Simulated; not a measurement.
Symmetric slabs, relaxed from ideal cuts in 1x1 cells, of elemental solids: surface energy (J/m²) by functional, in the program (plane waves, PAW). All structures are PBE's; the other columns are single points with references at the same level. No spin-orbit coupling, Hubbard U or dispersion. The rows are a random draw from the class, without slabs that broke up, higher cuts of a face and adsorbates that left their site.

```csv
system,PBE (J/m²),r2SCAN (J/m²)
"hcp Y (10-11), ideal cut with outer spacing 0.46 Å",0.99,1.06
"hcp Tl (11-20), ideal cut with outer spacing 1.79 Å",0.30,0.38
"hcp Be (20-21), ideal cut with outer spacing 0.16 Å",1.89,1.94
"hcp Be (21-30), ideal cut with outer spacing 0.25 Å",2.08,2.14
"fcc Ca (100), ideal cut with outer spacing 2.77 Å",0.46,?
"hcp Hf (10-11), ideal cut with outer spacing 0.41 Å",1.77,1.96
"hcp Ru (20-23), ideal cut with outer spacing 0.15 Å",3.10,3.33
"fcc Au (221), ideal cut with outer spacing 0.69 Å",0.79,0.97
```

Question: Fit a straight line y = a·x + b by least squares to the 7 complete rows (x: PBE (J/m²); y: r2SCAN (J/m²)).

Answer: the means are x̄ = 1.5600 and ȳ = 1.6829; Σ(x − x̄)² = 5.3004 and Σ(x − x̄)(y − ȳ) = 5.4629, so a = 1.031 and b = ȳ − a·x̄ = 0.075. The largest residual is 0.083.

Question: What does the line predict for the withheld row, fcc Ca (100), ideal cut with outer spacing 2.77 Å, and what did the calculation give?

Answer: the line gives 0.55; the calculation gave 0.49, a miss of -0.06, of the size of the fitted rows' scatter and rounding.

The program is a code for electronic structure.
